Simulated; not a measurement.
Start from AlB2 (space group P6/mmm, No. 191; a = 3.0074 Å, c = 3.2915 Å; relaxed with 0.1 eV smearing). Axes: x lies along a and z along c of the hexagonal cell.

(Cell as relaxed with PBE.)

Levels (PAW): PBE (420 eV, spin-orbit coupling left out); PBEsol (420 eV, no spin-orbit coupling).

Each level relaxes its own structure.

```csv
base,PBE,PBEsol
volume per atom,8.59 Å³,8.47 Å³
lattice parameter a,3.007 Å,2.997 Å
band gap,zero,zero
```

Modification: uniaxial strain ε_yy = −3.38 %, all other strain components held at zero, atoms relaxed at fixed cell.

```csv
quantity,PBE,PBEsol
"stress (xx, yy, zz, yz, xz, xy; compression positive)","(3.7, 20.6, 0.4, 0.0, 0.0, 0.0) GPa",[?]
shortest interatomic distance,1.686 Å,[?]
energy relative to the base (free energy F),+18 meV/atom,[?]
```

Question: Given the PBE results, estimate those of PBEsol.

Answer: 
- stress (xx, yy, zz, yz, xz, xy; compression positive), PBEsol: (3.7, 21.1, 0.5, 0.0, 0.0, 0.0) GPa
- shortest interatomic distance, PBEsol: 1.681 Å
- energy relative to the base (free energy F), PBEsol: +18 meV/atom

PBE's shortest interatomic distance lies 0.005 Å above PBEsol's (0.3 %); the two agree on the energy relative to the base. Neither level is exact; PBEsol is the comparison here, not a measurement.

No phonon test of stability was made. The final runs are not spin-polarised. An odd electron count without spin: AlB2.
